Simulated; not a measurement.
(Hf,Ce)O2: CeHfO₄

A 24-atom cell of (Hf,Ce)O2 started in the polar orthorhombic (Pca2_1) structure, site fractions Hf 0.500, Ce 0.500, short-range order +0.50 among the nearest mixed sites of the first mixed sublattice (0 is random, a negative value favours unlike neighbours), space group Pca2_1 at the end, an ordered arrangement that its symmetry holds.

These are PBE (plane waves to 420 eV, PAW) values and carry that method's errors. Spin–orbit coupling is left out; the runs are not spin-polarised; PBE gaps are too small against experiment; cerium has no Hubbard term. Its k-point mesh 4×2×4, Fermi–Dirac width 0.01 eV.

The volume per atom is 13.17 Å³ and the Ce–O bonds (within 1.22 times the sum of covalent radii) is 2.385 Å on average, from 2.283 to 2.596 (32). The Hf–O bonds (within 1.22 times the sum of covalent radii) is 2.110 Å on average, from 2.028 to 2.210 (24). The check of the structure type is not passed: over a tenth of the atoms count other neighbours than the ideal type within 1.2 times their shortest bond (scaled by covalent radii), so no mixing enthalpy is given and the PBE gap over the mesh and listed points off it is 1.89 eV.

```xyz
24
Lattice="5.5923 0.0000 0.0000 0.0000 10.4936 0.0000 0.0000 0.0000 5.3864" Properties=species:S:1:pos:R:3 pbc="T T T"
Hf     3.1488     3.8789     1.4067
Ce     2.8777     9.2262     1.7339
Hf     5.2397     3.8789     4.0999
Ce     5.5108     9.2262     4.4271
Hf     2.4435     1.3679     4.0999
Ce     2.7146     6.5142     4.4271
Hf     0.3527     1.3679     1.4067
Ce     0.0816     6.5142     1.7339
O      4.5321     5.1077     0.2473
O      4.6209    10.4848     0.7246
O      3.8564     5.1077     2.9405
O      3.7676    10.4848     3.4178
O      1.0602     0.1390     2.9405
O      0.9715     5.2556     3.4178
O      1.7359     0.1390     0.2473
O      1.8247     5.2556     0.7246
O      2.0088     2.4738     2.3642
O      1.5114     7.8922     3.0465
O      0.7874     2.4738    -0.3290
O      1.2848     7.8922     0.3533
O      3.5835     2.7729    -0.3290
O      4.0809     7.8481     0.3533
O      4.8050     2.7729     2.3642
O      4.3076     7.8481     3.0465
```
